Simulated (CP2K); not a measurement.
# Input and output of a self-consistent single point for Si (empty type-II clathrate framework, not diamond; Fd-3m, 34 atoms in the cell) (CP2K)

Method of the run: PBE, GPW, DZVP-MOLOPT-SR-GTH basis, GTH-PBE potentials (GTH_POTENTIALS) (CP2K).

This input was run:

```
&GLOBAL
  PROJECT run
  RUN_TYPE ENERGY_FORCE
  PRINT_LEVEL LOW
&END GLOBAL
&FORCE_EVAL
  METHOD Quickstep
  STRESS_TENSOR ANALYTICAL
  &DFT
    BASIS_SET_FILE_NAME BASIS_MOLOPT
    POTENTIAL_FILE_NAME GTH_POTENTIALS
    &QS
      METHOD GPW
      EPS_DEFAULT 1E-10
    &END QS
    &MGRID
      CUTOFF 400
      REL_CUTOFF 50
      NGRIDS 4
    &END MGRID
    &SCF
      SCF_GUESS ATOMIC
      EPS_SCF 1E-6
      MAX_SCF 100
      ADDED_MOS 22
      &DIAGONALIZATION
        ALGORITHM STANDARD
      &END DIAGONALIZATION
      &MIXING
        METHOD BROYDEN_MIXING
        ALPHA 0.2
        NBUFFER 12
      &END MIXING
      &SMEAR ON
        METHOD GAUSSIAN
        SIGMA [eV] 0.02
      &END SMEAR
    &END SCF
    &KPOINTS
      SCHEME MONKHORST-PACK 3 3 3
    &END KPOINTS
    &XC
      &XC_FUNCTIONAL PBE
      &END XC_FUNCTIONAL
    &END XC
    &PRINT
      &MO
        EIGENVALUES T
        OCCUPATION_NUMBERS T
        NDIGITS 8
        FILENAME mo
        &EACH
          QS_SCF 0
        &END EACH
        ADD_LAST NUMERIC
      &END MO
      &MULLIKEN OFF
      &END MULLIKEN
    &END PRINT
  &END DFT
  &SUBSYS
    &CELL
      ABC 10.37830500 10.37830544 10.37830574
      ALPHA_BETA_GAMMA 59.99999791 59.99999916 59.99999822
      PERIODIC XYZ
    &END CELL
    &COORD
      SCALED
      Si       0.00000000     0.00000000     0.00000000
      Si       0.25000000     0.25000000     0.25000000
      Si       0.88926000     0.88926000     0.88926000
      Si       0.91778000     0.36074000     0.36074000
      Si       0.88926000     0.88926000     0.33222000
      Si       0.36074000     0.91778000     0.36074000
      Si       0.33222000     0.88926000     0.88926000
      Si       0.36074000     0.36074000     0.36074000
      Si       0.88926000     0.33222000     0.88926000
      Si       0.36074000     0.36074000     0.91778000
      Si       0.86436000     0.25324000     0.25324000
      Si       0.62084000     0.99676000     0.38564000
      Si       0.25324000     0.86436000     0.62916000
      Si       0.99676000     0.62084000     0.99676000
      Si       0.62916000     0.25324000     0.25324000
      Si       0.99676000     0.38564000     0.99676000
      Si       0.25324000     0.62916000     0.86436000
      Si       0.38564000     0.99676000     0.62084000
      Si       0.25324000     0.86436000     0.25324000
      Si       0.38564000     0.62084000     0.99676000
      Si       0.62916000     0.25324000     0.86436000
      Si       0.99676000     0.99676000     0.62084000
      Si       0.25324000     0.62916000     0.25324000
      Si       0.99676000     0.99676000     0.38564000
      Si       0.86436000     0.25324000     0.62916000
      Si       0.62084000     0.38564000     0.99676000
      Si       0.25324000     0.25324000     0.86436000
      Si       0.99676000     0.38564000     0.62084000
      Si       0.86436000     0.62916000     0.25324000
      Si       0.62084000     0.99676000     0.99676000
      Si       0.25324000     0.25324000     0.62916000
      Si       0.38564000     0.99676000     0.99676000
      Si       0.62916000     0.86436000     0.25324000
      Si       0.99676000     0.62084000     0.38564000
    &END COORD
    &KIND Si
      BASIS_SET DZVP-MOLOPT-SR-GTH-q4
      POTENTIAL GTH-PBE-q4
    &END KIND
  &END SUBSYS
  &PRINT
    &FORCES ON
    &END FORCES
    &STRESS_TENSOR ON
    &END STRESS_TENSOR
  &END PRINT
&END FORCE_EVAL
```

The program printed (abridged):

```
 GLOBAL| Method name                                                        CP2K
 GLOBAL| Project name                                                        run
 GLOBAL| Run type                                                   ENERGY_FORCE

 TOTAL NUMBERS AND MAXIMUM NUMBERS

  Total number of            - Atomic kinds:                                   1
                             - Atoms:                                         34
                             - Shell sets:                                    34
                             - Shells:                                       170
                             - Primitive Cartesian functions:                136
                             - Cartesian basis functions:                    476
                             - Spherical basis functions:                    442

  Maximum angular momentum of- Orbital basis functions:                        2
                             - Local part of the GTH pseudopotential:          0
                             - Non-local part of the GTH pseudopotential:      2

 SCF PARAMETERS         Density guess:                                    ATOMIC
                        max_scf:                                             100
                        max_diis:                                              4
                        eps_scf:                                        1.00E-06
                        eps_diis:                                       1.00E-01
                        eps_eigval:                                     1.00E-05
                        level_shift [a.u.]:                             0.000000
                        added MOs                                        22    0
                        Mixing method:                            BROYDEN_MIXING
                                                charge density mixing in g-space
                        Smear method:                                   GAUSSIAN
                        Smearing width (sigma) [a.u.]:                  7.35E-04
                        Accuracy threshold:                             1.00E-10
                        No outer SCF

 Extrapolation method: initial_guess

 Number of electrons:                                                        136
 Number of occupied orbitals:                                                 68
 Number of molecular orbitals:                                                90

 Number of orbital functions:                                                442
 Number of independent orbital functions:                                    442

 SCF WAVEFUNCTION OPTIMIZATION

  Step     Update method      Time    Convergence         Total energy    Change
     1 NoMix/Diag. 0.20E+00      -     1.02442278      -135.0849790044 -1.35E+02
     2 Broy./Diag. 0.20E+00      -     0.05544611      -134.6170539371  4.68E-01
     3 Broy./Diag. 0.20E+00      -     0.10965262      -133.5768067848  1.04E+00
     4 Broy./Diag. 0.20E+00      -     0.04962912      -133.6396585501 -6.29E-02
     5 Broy./Diag. 0.20E+00      -     0.00088005      -133.5327886820  1.07E-01
     6 Broy./Diag. 0.20E+00      -     0.00126387      -133.4264089529  1.06E-01
     7 Broy./Diag. 0.20E+00      -     0.00127713      -133.3953906909  3.10E-02
     8 Broy./Diag. 0.20E+00      -     0.00073987      -133.3802562797  1.51E-02
     9 Broy./Diag. 0.20E+00      -     0.00011442      -133.3834779284 -3.22E-03
    10 Broy./Diag. 0.20E+00      -     0.00006353      -133.3872051943 -3.73E-03
    11 Broy./Diag. 0.20E+00      -     0.00003492      -133.3899778439 -2.77E-03
    12 Broy./Diag. 0.20E+00      -     0.00000571      -133.3910109949 -1.03E-03
    13 Broy./Diag. 0.20E+00      -     0.00000568      -133.3910931502 -8.22E-05
    14 Broy./Diag. 0.20E+00      -     0.00000037      -133.3910512948  4.19E-05

  *** SCF run converged in    14 steps ***

  Electronic density on regular grids:       -135.9999999998        0.0000000002
  Core density on regular grids:              135.9999999745       -0.0000000255
  Total charge density on r-space grids:       -0.0000000254
  Total charge density g-space grids:          -0.0000000254

  Overlap energy of the core charge distribution:               0.00000000039718
  Self energy of the core charge distribution:               -348.77174255679483
  Core Hamiltonian energy:                                     73.13566482158086
  Hartree energy:                                             182.87032840934353
  Exchange-correlation energy:                                -40.62530196929409
  Smearing free energy correction:                             -0.00000000000000
  Fermi energy:                                                 0.15294822010027

  Total energy:                                              -133.39105129476735
  Total energy (extrapolated to sigma->0):                   -133.39105129476735

 ENERGY| Total FORCE_EVAL ( QS ) energy [hartree]           -133.391007361347647

 FORCES| Atomic forces [hartree/bohr]
 FORCES|   Atom     x               y               z               |f|
 FORCES|      1  8.71263540E-09  2.14042598E-08 -3.01818124E-08   3.80130787E-08
 FORCES|      2 -3.50576002E-09 -2.58117555E-08  2.78582978E-08   3.81395048E-08
 FORCES|      3  1.08880323E-03  6.28632221E-04  4.44490588E-04   1.33350771E-03
 FORCES|      4  1.08883835E-03 -6.28596442E-04 -4.44478361E-04   1.33351545E-03
 FORCES|      5  8.16181745E-09 -5.54815415E-08 -1.33348500E-03   1.33348500E-03
 FORCES|      6 -1.73431052E-08  1.25724468E-03 -4.44494090E-04   1.33350635E-03
   [... 23 lines left out ...]
 FORCES|     30 -1.42702229E-03  4.62527467E-04  3.27091378E-04   1.53535437E-03
 FORCES|     31  3.12857758E-04  1.80755706E-04  1.49230209E-03   1.53542115E-03
 FORCES|     32  1.42700864E-03  4.62503684E-04  3.27081729E-04   1.53533247E-03
 FORCES|     33  1.11418706E-03 -1.00476115E-03 -3.27178076E-04   1.53557913E-03
 FORCES|     34  1.08593663E-08 -1.28663681E-03  8.37964714E-04   1.53545405E-03
 FORCES| Sum    -6.01814841E-10 -3.47393589E-10 -2.45681842E-10
 FORCES| Total atomic force                                       7.37036617E-10

 STRESS| Analytical stress tensor [bar]
 STRESS|                        x                   y                   z
 STRESS|      x        1.07041837302E+04  -1.78993287620E-02  -3.73913908735E-02
 STRESS|      y       -1.78993287620E-02   1.07047611824E+04   2.97361975517E-02
 STRESS|      z       -3.73913908735E-02   2.97361975517E-02   1.07047387252E+04
 STRESS| 1/3 Trace                                             1.07045612126E+04
```

The run converged in 14 iterations.

The starting cell comes from a database of computed structures (which also holds hypothetical and non-ambient phases and stackings), without a prior relaxation at this level. Values carry the incompleteness of an atom-centred basis.

Cost on one core of a shared machine: roughly 3 min.
